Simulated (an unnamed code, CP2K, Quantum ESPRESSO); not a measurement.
# One structure in several programs: FeAs₂ (P1, 6 atoms in the cell)

Relaxation of cell and atoms.

```xyz
6
Lattice="5.2461 0.0000 0.0000 0.0000 5.9602 0.0000 0.0000 0.0000 2.8739" Properties=species:S:1:pos:R:3 pbc="T T T"
Fe     0.0251    -0.0286     0.0082
Fe     2.5391     2.9786     1.4290
As     0.9771     2.1625    -0.0473
As     4.3377     3.8138     0.0118
As     3.5380     0.8720     1.4178
As     1.6981     5.1023     1.4913
```

Shared settings, as the unnamed code writes them: kpoints.mp_grid.grid = 3 3 5; scf.occupations.method = fermi_dirac; scf.occupations.width = 0.01 eV. Potentials and cutoffs stand in the table.

```csv
code,model,final volume (Å³/atom),gap on the mesh (eV),cutoff
Quantum ESPRESSO,"LDA (PZ), PSlibrary ultrasoft (LDA) pseudopotentials",14.45,0.401,55 Ry
CP2K,"LDA (Pade form), GPW, DZVP-MOLOPT-SR-GTH basis, GTH-PADE potentials (GTH_POTENTIALS)",14.39,0.385,grid 600 Ry
unnamed code,"LDA (PW92), PAW files made with PBE",14.34,0.380,420 eV
```

Gaps are read on the mesh.

The spread over the programs that give each value: final volume within 0.11 Å³/atom; gap on the mesh within 0.021 eV.

CP2K uses small atom-centred bases, whose incompleteness enters pressures, forces and empty levels differently from a plane-wave cutoff. The same LDA comes in different parametrisations, which differ slightly. The programs treat the finite-basis stress differently while the cell relaxes: the unnamed code adds an estimate of it.

The starting cell comes from a database of computed structures (which also holds hypothetical and non-ambient phases and stackings), without a prior relaxation at this level. Its atoms were displaced at random from the sites of space group no. 58.

Left out of this page: SIESTA (failed or unconverged).

Keys are those of the unnamed code.
